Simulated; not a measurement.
LaN (model structure, started from the zincblende type, F-43m, No. 216, 2 atoms in the cell), treated with PBE0 form with 35 % exact exchange (plane waves, PAW).

Settings: plane-wave cutoff 460 eV, 8×8×8 k mesh, Fermi–Dirac smearing 0.01 eV, scalar-relativistic PAW data made under PBE.

Cell (relaxed with PBEsol):

```xyz
2
Lattice="0.0000 2.7732 2.7732 2.7732 0.0000 2.7732 2.7732 2.7732 0.0000" Properties=species:S:1:pos:R:3 pbc="T T T"
N      4.1598     4.1598     4.1598
La     0.0000     0.0000     0.0000
```

### Question
Estimate the band gap, smallest direct gap on the k points sampled and Γ–Γ gap that the calculation returns.

### Answer

band gap: 3.57 eV (on the SCF k mesh)
smallest direct gap on the k points sampled: 4.66 eV
Γ–Γ gap: 5.99 eV

Note: the relaxation could raise the start's symmetry but not lower it, so the cell can be a saddle point; cell and atoms aren't relaxed at this level (pressure 2.2 GPa).

Spin–orbit coupling is not included.

Static lattice: no zero-point or thermal effects.

Cost on a shared machine: roughly 3 core-minutes.

A model structure was made by putting elements into a prototype or built by hand; it is no filed structure, need not be a known phase, and can be a saddle point held by its symmetry.

The program is a code for electronic structure.
